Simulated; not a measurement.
A 108-atom cell of Rh on the Al site in fcc Al, charge 0, off equilibrium (a step of a relaxation). Method: PBE, PAW (plane waves to 420 eV). 4×4×4 shifted k-points, no spin polarisation. The relaxation began from host sites. No random moves were made, so the site's symmetry is held.

```
108
Lattice="12.126 0.000 0.000 0.000 12.126 0.000 0.000 0.000 12.126" Properties=species:S:1:pos:R:3 pbc="T T T"
Rh     0.000     0.000     0.000
Al     0.000     2.021     2.021
Al     2.021     0.000     2.021
Al     2.021     2.021     0.000
Al     0.000     0.000     4.042
Al     0.000     2.021     6.063
Al     2.021     0.000     6.063
Al     2.021     2.021     4.042
Al     0.000     0.000     8.084
Al     0.000     2.021    10.105
Al     2.021     0.000    10.105
Al     2.021     2.021     8.084
Al     0.000     4.042     0.000
Al     0.000     6.063     2.021
Al     2.021     4.042     2.021
Al     2.021     6.063     0.000
Al     0.000     4.042     4.042
Al     0.000     6.063     6.063
Al     2.021     4.042     6.063
Al     2.021     6.063     4.042
Al     0.000     4.042     8.084
Al     0.000     6.063    10.105
Al     2.021     4.042    10.105
Al     2.021     6.063     8.084
Al     0.000     8.084     0.000
Al     0.000    10.105     2.021
Al     2.021     8.084     2.021
Al     2.021    10.105     0.000
Al     0.000     8.084     4.042
Al     0.000    10.105     6.063
Al     2.021     8.084     6.063
Al     2.021    10.105     4.042
Al     0.000     8.084     8.084
Al     0.000    10.105    10.105
Al     2.021     8.084    10.105
Al     2.021    10.105     8.084
Al     4.042     0.000     0.000
Al     4.042     2.021     2.021
Al     6.063     0.000     2.021
Al     6.063     2.021     0.000
Al     4.042     0.000     4.042
Al     4.042     2.021     6.063
Al     6.063     0.000     6.063
Al     6.063     2.021     4.042
Al     4.042     0.000     8.084
Al     4.042     2.021    10.105
Al     6.063     0.000    10.105
Al     6.063     2.021     8.084
Al     4.042     4.042     0.000
Al     4.042     6.063     2.021
Al     6.063     4.042     2.021
Al     6.063     6.063     0.000
Al     4.042     4.042     4.042
Al     4.042     6.063     6.063
Al     6.063     4.042     6.063
Al     6.063     6.063     4.042
Al     4.042     4.042     8.084
Al     4.042     6.063    10.105
Al     6.063     4.042    10.105
Al     6.063     6.063     8.084
Al     4.042     8.084     0.000
Al     4.042    10.105     2.021
Al     6.063     8.084     2.021
Al     6.063    10.105     0.000
Al     4.042     8.084     4.042
Al     4.042    10.105     6.063
Al     6.063     8.084     6.063
Al     6.063    10.105     4.042
Al     4.042     8.084     8.084
Al     4.042    10.105    10.105
Al     6.063     8.084    10.105
Al     6.063    10.105     8.084
Al     8.084     0.000     0.000
Al     8.084     2.021     2.021
Al    10.105     0.000     2.021
Al    10.105     2.021     0.000
Al     8.084     0.000     4.042
Al     8.084     2.021     6.063
Al    10.105     0.000     6.063
Al    10.105     2.021     4.042
Al     8.084     0.000     8.084
Al     8.084     2.021    10.105
Al    10.105     0.000    10.105
Al    10.105     2.021     8.084
Al     8.084     4.042     0.000
Al     8.084     6.063     2.021
Al    10.105     4.042     2.021
Al    10.105     6.063     0.000
Al     8.084     4.042     4.042
Al     8.084     6.063     6.063
Al    10.105     4.042     6.063
Al    10.105     6.063     4.042
Al     8.084     4.042     8.084
Al     8.084     6.063    10.105
Al    10.105     4.042    10.105
Al    10.105     6.063     8.084
Al     8.084     8.084     0.000
Al     8.084    10.105     2.021
Al    10.105     8.084     2.021
Al    10.105    10.105     0.000
Al     8.084     8.084     4.042
Al     8.084    10.105     6.063
Al    10.105     8.084     6.063
Al    10.105    10.105     4.042
Al     8.084     8.084     8.084
Al     8.084    10.105    10.105
Al    10.105     8.084    10.105
Al    10.105    10.105     8.084
```

Which atoms (counted from 1) feel the largest forces, and how much energy is released by the end of this relaxation?


| atom | Fx | Fy | Fz | size (eV/Å) |
|---|---|---|---|---|
| Al2 | 0.00 | -0.30 | -0.30 | 0.42 |
| Al3 | -0.30 | 0.00 | -0.30 | 0.42 |
| Al4 | -0.30 | -0.30 | 0.00 | 0.42 |
| Al10 | 0.00 | -0.30 | 0.30 | 0.42 |
| Al11 | -0.30 | 0.00 | 0.30 | 0.42 |
| Al28 | -0.30 | 0.30 | 0.00 | 0.42 |
| Al26 | 0.00 | 0.30 | -0.30 | 0.42 |
| Al34 | 0.00 | 0.30 | 0.30 | 0.42 |
| Al100 | 0.30 | 0.30 | 0.00 | 0.42 |
| Al83 | 0.30 | 0.00 | 0.30 | 0.42 |
| Al76 | 0.30 | -0.30 | 0.00 | 0.42 |
| Al75 | 0.30 | 0.00 | -0.30 | 0.42 |
Relaxation lowers the energy by 0.22 eV.
